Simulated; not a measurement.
System: PbS (within 0.1 Å of I4/mmm, No. 139, 4 atoms in the cell; start mp-727323; a measured phase of this formula has another space group). Method: r²SCAN+rVV10 (PAW).

Run with plane-wave cutoff 500 eV, 10×10×1 k mesh (along the axes of the cell as run), Fermi–Dirac smearing 0.05 eV, scalar-relativistic PAW data made under PBE.

Cell (relaxed at this level):

```
CELL_PARAMETERS angstrom
      3.09960    -3.10610     0.21029
      3.09960     3.10610     0.21029
     -0.35421     0.00000     5.22056
ATOMIC_POSITIONS crystal
  Pb 0.25000 0.25000 0.25006
  Pb 0.75000 0.75000 0.74994
  S  0.74997 0.74997 0.24994
  S  0.25003 0.25003 0.75006
```

Question: Give the computed band gap.

Answer: 
- band gap: 2.91 eV (on the SCF k mesh)

Spin–orbit coupling is not included; with these elements it can move the gap by several tenths of an eV or more.

Computed values are for the static lattice.

A start named mp-… is a Materials Project structure, which need not be a measured phase.
